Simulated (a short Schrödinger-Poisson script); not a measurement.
**Gated Al0.25Ga0.75N/GaN polarisation-induced gas**

Stack: gated Al0.25Ga0.75N/GaN polarisation-induced gas, at 20 K.

```
layer       material  thickness (nm)  Na (cm⁻³)
-----  -------------  --------------  ---------
1      Al0.25Ga0.75N              10          -
2                GaN            6000       8e15
```

Constants are typed, rounded textbook-type inputs, not results; the design itself was drawn at random and stands for no fabricated device. Al0.25Ga0.75N: permittivity 9.35, conduction-band edge (eV) 0.336, gap (eV) 3.91, electron mass (mₑ) 0.23, Nv at 300 K (cm⁻³) 4.6e19. GaN: permittivity 9.5, conduction-band edge (eV) 0, gap (eV) 3.43, Nv at 300 K (cm⁻³) 4.6e19.

Channel valleys (confinement mass, in-plane density-of-states mass, number): Γ 0.2, 0.2, 1. At the gate the conduction-band edge of layer 1 lies 1.17 eV − eVg above the Fermi level of the channel; the field vanishes at the back. Sheet of polarisation charge: +1.2e13 e/cm² at 10 nm from the gate. The barrier under the gate holds no holes. Gaps are held at their typed values at every temperature. Mesh 0.08 nm at interfaces.

Solved with a short Schrödinger-Poisson script written for these runs: 1D Poisson equation in equilibrium, electrons quantum, Hartree (BenDaniel-Duke, 40 states a valley, the channel's in-plane mass for all, wave functions free to enter the barrier), parabolic valleys, classical holes, full ionisation, no traps, pinning or gate leakage.

| Vg (V) | electrons (cm⁻²) | in the channel layer | C (μF/cm²) | Γ E0 (meV) | Γ E1 (meV) |
|---|---|---|---|---|---|
| 0.5 | 8.17e12 | 7.43e12 | 0.760 | -95.8 | -1.4 |
| 0.35 | 7.46e12 | 6.86e12 | 0.753 | -88.5 | 0.7 |
| 0.2 | 6.76e12 | 6.27e12 | 0.746 | -80.8 | 4.1 |
| 0.05 | 6.07e12 | 5.68e12 | 0.740 | -72.6 | 9.3 |
| -0.1 | 5.38e12 | 5.07e12 | 0.734 | -64.4 | 14.7 |
| -0.25 | 4.69e12 | 4.46e12 | 0.729 | -56.2 | 19.9 |
| -0.4 | 4.01e12 | 3.84e12 | 0.723 | -48.1 | 24.9 |
| -0.55 | 3.34e12 | 3.22e12 | 0.716 | -40.0 | 29.6 |
| -0.7 | 2.67e12 | 2.59e12 | 0.708 | -32.0 | 34.1 |
| -0.85 | 2.02e12 | 1.97e12 | 0.699 | -24.1 | 38.2 |
| -1 | 1.37e12 | 1.34e12 | 0.688 | -16.4 | 41.8 |
| -1.15 | 7.30e11 | 7.21e11 | 0.671 | -8.7 | 44.8 |
| -1.3 | 1.16e11 | 1.15e11 | 0.624 | -0.4 | 48.0 |

Gate voltages with under 1e6 electrons/cm² are left out.

Subbands count from the Fermi level.
